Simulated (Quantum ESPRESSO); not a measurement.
Input and output of a self-consistent single point for SrCu2As2 (I4/mmm, 5 atoms in the cell) (Quantum ESPRESSO)

Level of theory: PBEsol, PSlibrary PAW (PBE) pseudopotentials (plane waves; Quantum ESPRESSO).

The input file:

```fortran
&control
   calculation = 'scf'
   prefix = 'Sr(CuAs)2'
   outdir = './tmp/'
   pseudo_dir = './'
   tprnfor = .true.
   tstress = .true.
/
&system
   ibrav = 7
   celldm(1) = 8.01076447
   celldm(3) = 2.5855355624
   nat = 5
   ntyp = 3
   ecutwfc = 50
   ecutrho = 350
   occupations = 'smearing'
   smearing = 'fermi-dirac'
   degauss = 0.0073499
   input_dft = 'pbesol'
/
&electrons
   conv_thr = 1.0d-10
   mixing_beta = 0.5
/
ATOMIC_SPECIES
Sr    87.6200  Sr.pbe-spn-kjpaw_psl.1.0.0.UPF
Cu    63.5460  Cu.pbe-dn-kjpaw_psl.1.0.0.UPF
As    74.9216  As.pbe-n-kjpaw_psl.1.0.0.UPF
ATOMIC_POSITIONS crystal
Sr    0.00000000    0.00000000    0.00000000
Cu   -0.50000000    0.75000000    0.25000000
Cu   -0.50000000    0.25000000    0.75000000
As    0.00000000    0.62973000    0.62973000
As    0.00000000    0.37027000    0.37027000
K_POINTS automatic
6 6 6  0 0 0
```

Log, with long lists cut:

```
     file Sr.pbe-spn-kjpaw_psl.1.0.0.UPF: wavefunction(s)  4P renormalized
     file Cu.pbe-dn-kjpaw_psl.1.0.0.UPF: wavefunction(s)  4S 3D renormalized
     G-vector sticks info
     --------------------
     sticks:   dense  smooth     PW     G-vecs:    dense   smooth      PW
     Sum        2477    1411    459                73433    31715    5843

     bravais-lattice index     =            7
     lattice parameter (alat)  =       8.0108  a.u.
     unit-cell volume          =     664.5726 (a.u.)^3
     number of atoms/cell      =            5
     number of atomic types    =            3
     number of electrons       =        42.00
     number of Kohn-Sham states=           25
     kinetic-energy cutoff     =      50.0000  Ry
     charge density cutoff     =     350.0000  Ry
     scf convergence threshold =      1.0E-10
     mixing beta               =       0.5000
     number of iterations used =            8  plain     mixing
     Exchange-correlation= PBESOL
                           (   1   4  10   8   0   0   0)

     crystal axes: (cart. coord. in units of alat)
               a(1) = (   0.500000  -0.500000   1.292768 )
               a(2) = (   0.500000   0.500000   1.292768 )
               a(3) = (  -0.500000  -0.500000   1.292768 )

     reciprocal axes: (cart. coord. in units 2 pi/alat)
               b(1) = (  1.000000 -1.000000  0.000000 )
               b(2) = (  0.000000  1.000000  0.386767 )
               b(3) = ( -1.000000  0.000000  0.386767 )

     ./Sr.pbe-spn-kjpaw_psl.1.0.0.UPF
     Pseudo is Projector augmented-wave + core cor, Zval = 10.0
     Shape of augmentation charge: PSQ
     Using radial grid of 1221 points,  6 beta functions with:
     Q(r) pseudized with 0 coefficients

     ./Cu.pbe-dn-kjpaw_psl.1.0.0.UPF
     Pseudo is Projector augmented-wave + core cor, Zval = 11.0
     Shape of augmentation charge: PSQ
     Using radial grid of 1199 points,  6 beta functions with:
     Q(r) pseudized with 0 coefficients

     ./As.pbe-n-kjpaw_psl.1.0.0.UPF
     Pseudo is Projector augmented-wave + core cor, Zval =  5.0
     Shape of augmentation charge: PSQ
     Using radial grid of 1209 points,  4 beta functions with:
     Q(r) pseudized with 0 coefficients

     atomic species   valence    mass     pseudopotential
     Sr               10.00    87.62000     Sr( 1.00)
     Cu               11.00    63.54600     Cu( 1.00)
     As                5.00    74.92160     As( 1.00)

     16 Sym. Ops., with inversion, found

   Cartesian axes

     site n.     atom                  positions (alat units)
         1        Sr     tau(   1) = (   0.0000000   0.0000000   0.0000000  )
         2        Cu     tau(   2) = (   0.0000000   0.5000000   0.6463839  )
         3        Cu     tau(   3) = (  -0.5000000   0.0000000   0.6463839  )
         4        As     tau(   4) = (   0.0000000   0.0000000   1.6281893  )
         5        As     tau(   5) = (   0.0000000   0.0000000   0.9573463  )

     number of k points=    30  Fermi-Dirac smearing, width (Ry)=  0.0073
                       cart. coord. in units 2pi/alat
        k(    1) = (   0.0000000   0.0000000   0.0000000), wk =   0.0092593
        k(    2) = (  -0.1666667   0.0000000   0.0644612), wk =   0.0740741
        k(    3) = (  -0.3333333   0.0000000   0.1289224), wk =   0.0740741
   [... 27 lines left out ...]

     Dense  grid:    73433 G-vectors     FFT dimensions: (  72,  72,  72)

     Smooth grid:    31715 G-vectors     FFT dimensions: (  54,  54,  54)

     Initial potential from superposition of free atoms

     starting charge      41.9917, renormalised to      42.0000

     Self-consistent Calculation

     iteration #  1     ecut=    50.00 Ry     beta= 0.50
     Davidson diagonalization with overlap
     ethr =  1.00E-02,  avg # of iterations =  5.8

     Threshold (ethr) on eigenvalues was too large:
     Diagonalizing with lowered threshold

     Davidson diagonalization with overlap
     ethr =  3.72E-04,  avg # of iterations =  5.3

     total energy              =   -1023.01145271 Ry
     estimated scf accuracy    <       0.20273948 Ry

     iteration #  2     ecut=    50.00 Ry     beta= 0.50
     Davidson diagonalization with overlap
     ethr =  4.83E-04,  avg # of iterations =  2.6

     total energy              =   -1023.05202289 Ry
     estimated scf accuracy    <       0.55579854 Ry

     iteration #  3     ecut=    50.00 Ry     beta= 0.50
     Davidson diagonalization with overlap
     ethr =  4.83E-04,  avg # of iterations =  2.0

     total energy              =   -1023.11296662 Ry
     estimated scf accuracy    <       0.00869593 Ry

   [... 8 blocks of this kind left out ...]

     iteration # 12     ecut=    50.00 Ry     beta= 0.50
     Davidson diagonalization with overlap
     ethr =  1.74E-11,  avg # of iterations =  2.0

     total energy              =   -1023.11615738 Ry
     estimated scf accuracy    <          1.0E-10 Ry

     iteration # 13     ecut=    50.00 Ry     beta= 0.50
     Davidson diagonalization with overlap
     ethr =  2.39E-13,  avg # of iterations =  5.8

     End of self-consistent calculation

          k = 0.0000 0.0000 0.0000 (  3959 PWs)   bands (ev):

   -26.0339  -8.1226  -8.0661  -8.0661  -3.2181  -0.9079   3.3942   5.2344
     5.2344   5.5937   5.6979   5.9190   5.9190   6.4016   6.5196   6.5907
     6.9497   7.2138   7.2138   9.2711   9.2711   9.8498  10.9530  11.1645
    11.3647

          k =-0.1667 0.0000 0.0645 (  3952 PWs)   bands (ev):

   -26.0322  -8.1199  -8.1153  -8.0611  -3.0218  -1.0046   3.6119   5.0294
     5.2190   5.5904   5.7737   5.7774   5.8333   6.3710   6.5266   6.5276
     6.6933   6.7509   7.6380   8.2973   9.0861  10.4409  11.1805  11.9213
    12.4142

   [... 28 blocks of this kind left out ...]

     the Fermi energy is     9.2971 ev

!    total energy              =   -1023.11615738 Ry
     estimated scf accuracy    <          2.8E-11 Ry
     smearing contrib. (-TS)   =      -0.00420626 Ry
     internal energy E=F+TS    =   -1023.11195111 Ry

     The total energy is F=E-TS. E is the sum of the following terms:
     one-electron contribution =    -123.84711792 Ry
     hartree contribution      =     102.37578953 Ry
     xc contribution           =    -129.31683704 Ry
     ewald contribution        =    -203.03937988 Ry
     one-center paw contrib.   =    -669.28440580 Ry

     convergence has been achieved in  13 iterations

     Forces acting on atoms (cartesian axes, Ry/au):

     atom    1 type  1   force =     0.00000000    0.00000000    0.00000000
     atom    2 type  2   force =     0.00000000    0.00000000   -0.00000000
     atom    3 type  2   force =    -0.00000000   -0.00000000    0.00000000
     atom    4 type  3   force =     0.00000000    0.00000000    0.00556960
     atom    5 type  3   force =     0.00000000    0.00000000   -0.00556960

     Total force =     0.007877     Total SCF correction =     0.000002

          total   stress  (Ry/bohr**3)                   (kbar)     P=      -49.04
  -0.00036619  -0.00000000  -0.00000000          -53.87       -0.00       -0.00
  -0.00000000  -0.00036619   0.00000000           -0.00      -53.87        0.00
  -0.00000000   0.00000000  -0.00026779           -0.00        0.00      -39.39

   JOB DONE.
```

The run converged in 13 iterations.

The starting cell comes from a database of computed structures (which also holds hypothetical and non-ambient phases and stackings), without a prior relaxation at this level. Its lattice was rescaled by a random factor within 2.5 % of one. Spin polarisation is off. With a pressure of about -5 GPa the cell is away from its equilibrium volume at this level. The run gives no clean gap (levels at the Fermi energy touch, overlap or are partly filled at this smearing), which alone does not show that the compound is a metal.

Cost on one core of a shared machine: roughly 3 min.
